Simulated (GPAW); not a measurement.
## Several settings converged on BaF2 (Fm-3m, 3 atoms in the cell)

```
CELL_PARAMETERS angstrom
      0.00000     3.09070     3.09070
      3.09070     0.00000     3.09070
      3.09070     3.09070     0.00000
ATOMIC_POSITIONS crystal
  Ba 0.00000 0.00000 0.00000
  F  0.25000 0.25000 0.25000
  F  0.75000 0.75000 0.75000
```

Base method: PBE, real-space grid, GPAW PAW datasets PBE (gpaw-data 1.0.1) in GPAW 25.7.0.

Base settings: mode = fd; h = 0.18 Å; xc = PBE; kpts = 3 3 3; mesh shift (steps) = 0 0 0; occupations.name = fermi-dirac; occupations.width = 0.01 eV; nbands = -6; convergence.density = 1e-05 e/electron; convergence.energy = 1e-05 eV/electron.

Core times come from one kind of shared machine, to one figure; runs under 30 s give none.

**The force threshold of a relaxation**

On BaF₂ (I4mm, 3 atoms in the cell): one atom moved by 0.15 angstrom.

In this ladder: optimizer = LBFGS. The real-space grid adds a spurious net force on the cell: where 0.0314 eV/Å is left, all three atoms are pushed the same way. The small forces left, and the steps spent on them, are thus partly the grid's and not the crystal's.

The mesh stays at the base's, so the ladder's end is converged at best in this setting alone.

Only quantities that move along the ladder and can be compared are tabulated.

| fmax | largest force left (eV/Å) | relaxation steps |
|---|---|---|
| 0.1 eV/Å | 0.0314 | 11 |
| 0.05 eV/Å | 0.0314 | 11 |
| 0.03 eV/Å | 0.0098 | 12 |
| 0.02 eV/Å | 0.0098 | 12 |
| 0.01 eV/Å | 0.0098 | 12 |
| 0.005 eV/Å | 0.0042 | 13 |
| 0.002 eV/Å | 0.0017 | 15 |
| 0.001 eV/Å | 0.0006 | 18 |

Coarsest fmax that holds the largest force left within 0.02 eV/Å of the last step, with all finer ones: 0.03 eV/Å; the step before is off by 0.031 eV/Å.

**The size of a vacancy's supercell**

On BaF2 (Fm-3m, 6 atoms in the cell), and larger cells.

Steps: 2 x 1 x 1 supercell, one F atom taken out, nothing relaxed; 2 x 2 x 1 supercell, one F atom taken out, nothing relaxed; and so on, with k-meshes of 2 x 3 x 3, 2 x 2 x 3 and 2 x 2 x 2, so the sampling changes along with the size. The cells are neutral and run spin-paired, though the vacancy leaves an odd electron: the energies aren't those of its spin-polarized ground state.

Only quantities that move along the ladder and can be compared are tabulated.

| atoms | energy of the cell with the vacancy less the whole one (holds the removed atom on the program's zero: only its change counts) (eV) | core time / last (rough) |
|---|---|---|
| 6 | 8.737 | 0.3 |
| 12 | 8.750 | 0.5 |
| 24 | 8.818 | 1 |

Smallest size that holds the energy of the cell with the vacancy less the whole one (holds the removed atom on the program's zero: only its change counts) within 0.05 eV: not settled: the last two steps still differ by 0.068 eV, over half the tolerance, so the ladder does not show it.

On the base run: the starting cell has typed, rounded lattice constants, without a prior relaxation at this level. Its lattice was rescaled by up to half a per cent.

Left out of this page: 1 run of the series unsound by tests on forces, stress, charge or solver warnings.
